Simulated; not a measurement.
The starting structures come from a database of crystals and need not be the phases stable at ambient conditions.

**Evanescent states of Li2GePbS4 (I-42m, not sure to be the ambient phase, 8 atoms a cell, 20.3 Å³ an atom) along the normal of (100)**

Computed with r2SCAN (plane waves, PAW).

No gap correction and no spin-orbit coupling.

Energies count from the valence-band top; κ is the least over a 6×4 mesh across the current.

```
E (eV)     κ (1/Å)  where
------  ----------  -----
0.07         0.085  off Γ
0.20         0.136  off Γ
0.33         0.157  off Γ
0.46         0.173  off Γ
0.58         0.186  off Γ
0.71    (withheld)  off Γ
0.84    (withheld)  off Γ
0.97    (withheld)  off Γ
1.10    (withheld)  off Γ
1.24    (withheld)  off Γ
1.36    (withheld)  off Γ
1.50    (withheld)  off Γ
1.62    (withheld)  off Γ
1.75    (withheld)  off Γ
1.89    (withheld)  off Γ
2.02         0.183  off Γ
2.15         0.171  off Γ
2.27         0.155  off Γ
2.40         0.135  off Γ
2.54         0.092  off Γ
```

Task: What belongs in the gaps?

Result: 
- 0.71, κ (1/Å): 0.195
- 0.84, κ (1/Å): 0.202
- 0.97, κ (1/Å): 0.207
- 1.10, κ (1/Å): 0.210
- 1.24, κ (1/Å): 0.211
- 1.36, κ (1/Å): 0.211
- 1.50, κ (1/Å): 0.209
- 1.62, κ (1/Å): 0.205
- 1.75, κ (1/Å): 0.200
- 1.89, κ (1/Å): 0.192
